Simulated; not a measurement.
Hypothetical CdI2 type MgH2: response to strain

The parent structure is MgH₂ in the CdI2 type structure (space group P-3m1, No. 164; a = 2.9840 Å, c = 4.1127 Å; a hypothetical phase, not in the database extracts checked). Axes: x lies along a and z along c of the hexagonal cell.

Strains are applied to the cell and any free atomic positions relax; under biaxial strain the out-of-plane vector relaxes too.

Levels (PAW): PBE-D3(BJ) (420 eV, no SOC); PBEsol-D3(BJ) (420 eV, no SOC).

The base cell above is that of PBE-D3(BJ); each level relaxes its own structures.

Notes on the quantities. pressure: mean of the normal stresses, compression positive.

```tsv
case	pressure, PBE-D3(BJ)	pressure, PBEsol-D3(BJ)
biaxial strain −2.61 %, plane normal [001], relaxed out of plane	29.0 kbar	29.8 kbar
isotropic strain −1.73 %	21.1 kbar	22.4 kbar
isotropic strain +1.18 %	-12.4 kbar	-12.8 kbar
uniaxial strain ε_xx = −5.27 %	31.2 kbar	32.4 kbar
uniaxial strain ε_xx = −0.59 %	3.0 kbar	3.2 kbar
uniaxial strain ε_xx = +0.74 %	-3.8 kbar	-3.8 kbar
uniaxial strain ε_xx = +1.27 %	-6.3 kbar	-6.5 kbar
tensor shear ε_xy = −0.32 %	0.0 kbar	0.0 kbar
strain tensor (xx, yy, zz, yz, xz, xy) = (−0.18, +0.34, +0.44, +0.80, −1.15, +0.66) %	-1.1 kbar	-1.3 kbar
strain tensor (xx, yy, zz, yz, xz, xy) = (+1.54, +1.19, +1.48, −0.36, +1.45, −1.60) %	-13.5 kbar	-14.5 kbar
tensor shear ε_xz = −2.42 %	0.3 kbar	0.2 kbar
```

The two levels differ by at most about 1.4 kbar. They put the cases in the same order.

Stability against distortions was not tested.
